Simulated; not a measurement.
Consider this model of liquid or glassy (it is in mid-quench) Si24O50Hf. The frame is taken from the quench, at a set temperature of 2537 K (mean kinetic temperature of the ramp that ends there 2833 K), run with the CHGNet potential and a short-range wall. O atoms were pushed apart under 1.9 Å during the dynamics, to hinder bonds among them. The volume is set by the preparation, not predicted. It is a model cell: composition and starting density were chosen by hand, and all elements were melted together. The stretch lasted under a few ps.

```yaml
crystal:
  lattice:
    - [10.40485, 0.00000, 0.00000]
    - [0.00000, 10.40485, 0.00000]
    - [0.00000, 0.00000, 10.40485]
  atoms:
    - { symbol: Si, position: [0.01750, 0.89974, 0.44735] }
    - { symbol: Si, position: [0.69402, 0.37813, 0.73186] }
    - { symbol: Si, position: [0.50495, 0.37638, 0.34865] }
    - { symbol: Si, position: [0.59946, 0.09561, 0.68566] }
    - { symbol: Si, position: [0.73492, 0.84175, 0.53687] }
    - { symbol: Si, position: [0.64526, 0.00977, 0.96313] }
    - { symbol: Si, position: [0.04926, 0.46194, 0.30656] }
    - { symbol: Si, position: [0.10608, 0.96247, 0.73791] }
    - { symbol: Si, position: [0.37848, 0.63041, 0.98228] }
    - { symbol: Si, position: [0.18101, 0.71944, 0.18241] }
    - { symbol: Si, position: [0.35862, 0.32981, 0.95082] }
    - { symbol: Si, position: [0.08211, 0.26097, 0.06654] }
    - { symbol: Si, position: [0.60363, 0.66772, 0.36617] }
    - { symbol: Si, position: [0.46569, 0.16430, 0.14623] }
    - { symbol: Si, position: [0.75260, 0.52661, 0.99247] }
    - { symbol: Si, position: [0.85612, 0.63894, 0.73145] }
    - { symbol: Si, position: [0.18650, 0.00873, 0.21243] }
    - { symbol: Si, position: [0.43515, 0.33045, 0.66729] }
    - { symbol: Si, position: [0.91222, 0.14438, 0.83282] }
    - { symbol: Si, position: [0.76895, 0.42806, 0.29476] }
    - { symbol: Si, position: [0.22713, 0.37048, 0.50618] }
    - { symbol: Si, position: [0.05401, 0.15771, 0.57973] }
    - { symbol: Si, position: [0.20953, 0.73538, 0.45102] }
    - { symbol: Si, position: [0.60149, 0.76375, 0.07517] }
    - { symbol: O, position: [0.41494, 0.47291, 0.99250] }
    - { symbol: O, position: [0.71292, 0.87269, 0.03784] }
    - { symbol: O, position: [0.16946, 0.86687, 0.11548] }
    - { symbol: O, position: [0.46484, 0.17601, 0.62109] }
    - { symbol: O, position: [0.02649, 0.60625, 0.70186] }
    - { symbol: O, position: [0.31317, 0.43599, 0.61032] }
    - { symbol: O, position: [0.74045, 0.59623, 0.29654] }
    - { symbol: O, position: [0.34533, 0.30545, 0.80225] }
    - { symbol: O, position: [0.71047, 0.41819, 0.87026] }
    - { symbol: O, position: [0.97628, 0.99375, 0.82588] }
    - { symbol: O, position: [0.85326, 0.85547, 0.41915] }
    - { symbol: O, position: [0.27702, 0.64165, 0.09273] }
    - { symbol: O, position: [0.51073, 0.28420, 0.20539] }
    - { symbol: O, position: [0.98130, 0.05296, 0.46771] }
    - { symbol: O, position: [0.32510, 0.08721, 0.19215] }
    - { symbol: O, position: [0.66375, 0.62707, 0.07296] }
    - { symbol: O, position: [0.62649, 0.99903, 0.58164] }
    - { symbol: O, position: [0.76270, 0.10038, 0.88528] }
    - { symbol: O, position: [0.53932, 0.02333, 0.85860] }
    - { symbol: O, position: [0.57059, 0.06053, 0.11336] }
    - { symbol: O, position: [0.29770, 0.74773, 0.31063] }
    - { symbol: O, position: [0.90893, 0.40832, 0.37105] }
    - { symbol: O, position: [0.12674, 0.94365, 0.34692] }
    - { symbol: O, position: [0.86453, 0.62197, 0.90047] }
    - { symbol: O, position: [0.51162, 0.52008, 0.38073] }
    - { symbol: O, position: [0.76696, 0.73286, 0.64786] }
    - { symbol: O, position: [0.40405, 0.31339, 0.42480] }
    - { symbol: O, position: [0.08007, 0.30512, 0.51818] }
    - { symbol: O, position: [0.28163, 0.66267, 0.54958] }
    - { symbol: O, position: [0.46689, 0.77389, 0.99946] }
    - { symbol: O, position: [0.20468, 0.83944, 0.77276] }
    - { symbol: O, position: [0.03628, 0.90270, 0.61125] }
    - { symbol: O, position: [0.60088, 0.75860, 0.49649] }
    - { symbol: O, position: [0.96979, 0.23943, 0.94597] }
    - { symbol: O, position: [0.95281, 0.22749, 0.70098] }
    - { symbol: O, position: [0.17641, 0.09485, 0.65429] }
    - { symbol: O, position: [0.05369, 0.72878, 0.47188] }
    - { symbol: O, position: [0.69753, 0.20952, 0.70493] }
    - { symbol: O, position: [0.65700, 0.35451, 0.37085] }
    - { symbol: O, position: [0.44267, 0.20241, 0.99132] }
    - { symbol: O, position: [0.57118, 0.74610, 0.23120] }
    - { symbol: O, position: [0.80488, 0.46850, 0.67096] }
    - { symbol: O, position: [0.17636, 0.44724, 0.38467] }
    - { symbol: O, position: [0.56591, 0.41731, 0.66998] }
    - { symbol: O, position: [0.10140, 0.58659, 0.23820] }
    - { symbol: O, position: [0.22176, 0.32892, 0.02715] }
    - { symbol: O, position: [0.13163, 0.10774, 0.11853] }
    - { symbol: O, position: [0.03826, 0.35793, 0.18412] }
    - { symbol: O, position: [0.80795, 0.43371, 0.12690] }
    - { symbol: O, position: [0.34191, 0.63372, 0.84052] }
    - { symbol: Hf, position: [0.19305, 0.66574, 0.71666] }
```

Calculation: PBE, scalar-relativistic without spin-orbit coupling (plane waves to 420 eV, PAW). Sampling: the zone centre alone; Fermi-Dirac width 0.1 eV; no spin polarisation.

Task: What static pressure (without the ions' kinetic part) does the frame have on this sampling and cutoff?

Result: -1.11 GPa

Task: List the forces that the calculation returns.

Result: 
| atom | Fx | Fy | Fz |
|---|---|---|---|
| Si1 | -4.33 | 0.09 | 3.83 |
| Si2 | 4.01 | -2.60 | -3.09 |
| Si3 | 4.05 | -1.14 | -5.11 |
| Si4 | -4.66 | 2.78 | 4.19 |
| Si5 | -1.15 | 1.16 | -1.94 |
| Si6 | 2.30 | 1.33 | 4.01 |
| Si7 | -3.59 | -3.39 | -2.94 |
| Si8 | 0.39 | -0.95 | -1.84 |
| Si9 | 2.19 | -0.46 | 1.37 |
| Si10 | 2.57 | -0.14 | 1.12 |
| Si11 | 0.66 | 0.02 | 2.26 |
| Si12 | 0.68 | -0.71 | 0.38 |
| Si13 | 0.68 | -3.28 | -4.04 |
| Si14 | -4.32 | -5.97 | -4.68 |
| Si15 | 1.91 | -2.01 | 0.33 |
| Si16 | 2.73 | -6.88 | 1.26 |
| Si17 | 2.73 | -2.61 | -1.49 |
| Si18 | -1.78 | -1.67 | 0.96 |
| Si19 | -0.87 | -0.59 | 1.45 |
| Si20 | 1.68 | 4.33 | -1.75 |
| Si21 | 0.01 | -1.43 | -3.23 |
| Si22 | -4.01 | 0.62 | -0.64 |
| Si23 | -0.92 | 0.94 | -7.47 |
| Si24 | 0.12 | 2.14 | 2.68 |
| O25 | 1.20 | 0.23 | 0.29 |
| O26 | -2.01 | 1.12 | -1.84 |
| O27 | -0.58 | -0.62 | 2.11 |
| O28 | 0.85 | 0.90 | 1.68 |
| O29 | -5.33 | 0.45 | 0.64 |
| O30 | 0.84 | -0.68 | 1.56 |
| O31 | -0.97 | -1.32 | 3.11 |
| O32 | 1.01 | 0.81 | -3.16 |
| O33 | -0.25 | 2.10 | 8.23 |
| O34 | 1.75 | 1.13 | 0.13 |
| O35 | -1.55 | 0.19 | 2.48 |
| O36 | -1.33 | -0.13 | 0.12 |
| O37 | 1.00 | 7.15 | 4.95 |
| O38 | 0.11 | 5.67 | 1.60 |
| O39 | 2.55 | -0.80 | 2.35 |
| O40 | 1.39 | -3.65 | -3.42 |
| O41 | 3.79 | -6.43 | -3.36 |
| O42 | 1.24 | -1.14 | 1.70 |
| O43 | -0.38 | 0.00 | -5.01 |
| O44 | 3.42 | -2.64 | -1.66 |
| O45 | -3.78 | -0.20 | 1.97 |
| O46 | 0.38 | 1.58 | -0.55 |
| O47 | 2.20 | -0.22 | -1.75 |
| O48 | -2.06 | -0.42 | -1.29 |
| O49 | -0.41 | 7.46 | 0.09 |
| O50 | 1.40 | 1.18 | 1.29 |
| O51 | -7.43 | -3.07 | 4.63 |
| O52 | 2.84 | -2.44 | 1.34 |
| O53 | 3.02 | -1.35 | 3.12 |
| O54 | -0.34 | -2.18 | -0.38 |
| O55 | -1.12 | 3.16 | 0.69 |
| O56 | 0.26 | -1.63 | 0.37 |
| O57 | 0.84 | 0.06 | -1.76 |
| O58 | 1.94 | 0.14 | 2.01 |
| O59 | 0.49 | -2.85 | -0.53 |
| O60 | -0.41 | -1.31 | 1.70 |
| O61 | 2.00 | 1.42 | -2.18 |
| O62 | 1.03 | 4.10 | -0.11 |
| O63 | 2.89 | -1.67 | 0.09 |
| O64 | -1.37 | 1.98 | 0.67 |
| O65 | -1.13 | 1.46 | 1.86 |
| O66 | 1.28 | 3.27 | -0.47 |
| O67 | 2.94 | 0.76 | 1.43 |
| O68 | -4.91 | 0.65 | -1.41 |
| O69 | -0.90 | 5.30 | -2.00 |
| O70 | -1.77 | -0.68 | -0.59 |
| O71 | -5.88 | 4.51 | -2.65 |
| O72 | 0.79 | -1.42 | -0.86 |
| O73 | -1.66 | 0.50 | -0.90 |
| O74 | -2.66 | 0.19 | -4.44 |
| Hf75 | 3.72 | -0.17 | 2.46 |
(forces in eV/Å)
